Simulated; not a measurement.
Given:

End structure of the (21-31) surface of hexagonal (lonsdaleite) Si in its 1x1 cell, outermost plane spacing 0.21 Å in the ideal cut (in the relaxation 2 Si–Si bonds formed):

```yaml
crystal:
  lattice:
    - [7.43946, 0.00000, 0.00000]
    - [-2.45453, 8.88758, 0.00000]
    - [0.00000, 0.00000, 28.00000]
  atoms:
    - { symbol: Si, position: [0.96359, 0.48396, 0.29681] }
    - { symbol: Si, position: [0.74174, 0.81421, 0.29513] }
    - { symbol: Si, position: [0.71931, 0.57457, 0.32094] }
    - { symbol: Si, position: [0.49158, 0.87357, 0.32737] }
    - { symbol: Si, position: [0.17689, 0.71755, 0.33177] }
    - { symbol: Si, position: [0.13088, 0.14347, 0.34833] }
    - { symbol: Si, position: [0.99368, 0.88555, 0.34921] }
    - { symbol: Si, position: [0.91351, 0.28276, 0.35599] }
    - { symbol: Si, position: [0.61480, 0.09899, 0.37299] }
    - { symbol: Si, position: [0.51197, 0.48972, 0.38436] }
    - { symbol: Si, position: [0.39388, 0.22925, 0.39419] }
    - { symbol: Si, position: [0.27974, 0.61735, 0.40212] }
    - { symbol: Si, position: [0.99758, 0.43866, 0.42407] }
    - { symbol: Si, position: [0.89498, 0.83456, 0.42928] }
    - { symbol: Si, position: [0.76857, 0.57168, 0.43812] }
    - { symbol: Si, position: [0.66600, 0.96569, 0.44337] }
    - { symbol: Si, position: [0.38342, 0.78815, 0.46573] }
    - { symbol: Si, position: [0.27943, 0.17729, 0.47344] }
    - { symbol: Si, position: [0.15103, 0.91565, 0.48195] }
    - { symbol: Si, position: [0.05026, 0.30506, 0.49153] }
    - { symbol: Si, position: [0.76386, 0.13154, 0.50847] }
    - { symbol: Si, position: [0.66308, 0.52095, 0.51805] }
    - { symbol: Si, position: [0.53469, 0.25931, 0.52656] }
    - { symbol: Si, position: [0.43069, 0.64845, 0.53427] }
    - { symbol: Si, position: [0.14812, 0.47091, 0.55663] }
    - { symbol: Si, position: [0.04554, 0.86492, 0.56188] }
    - { symbol: Si, position: [0.91913, 0.60204, 0.57072] }
    - { symbol: Si, position: [0.81654, 0.99794, 0.57593] }
    - { symbol: Si, position: [0.53437, 0.81925, 0.59788] }
    - { symbol: Si, position: [0.42024, 0.20735, 0.60581] }
    - { symbol: Si, position: [0.30214, 0.94688, 0.61564] }
    - { symbol: Si, position: [0.19931, 0.33761, 0.62701] }
    - { symbol: Si, position: [0.90061, 0.15384, 0.64401] }
    - { symbol: Si, position: [0.82044, 0.55105, 0.65079] }
    - { symbol: Si, position: [0.68324, 0.29313, 0.65167] }
    - { symbol: Si, position: [0.63723, 0.71905, 0.66823] }
    - { symbol: Si, position: [0.32253, 0.56304, 0.67263] }
    - { symbol: Si, position: [0.09481, 0.86203, 0.67906] }
    - { symbol: Si, position: [0.07237, 0.62239, 0.70487] }
    - { symbol: Si, position: [0.85053, 0.95265, 0.70319] }
```

Model: 40-atom slab, 11.8 Å thick at the start, 4x3x1 mesh, Fermi-Dirac 0.025 eV, dipole correction, all atoms relaxed; start symmetry kept, larger cells not searched; no spin (no spin-polarised run to compare, though such a face may carry moments), no spin-orbit, no U. Its gap by band count is narrow, 0.07 eV on this mesh, and the smearing reaches across it.

Task: Estimate the ionisation potential (bulk valence edge below the top vacuum level) that PBE returns for this input.

Result: 4.53 eV

Task: Estimate the surface energy (mean of both faces) that PBE returns for this input.

Result: 86 meV/Å²
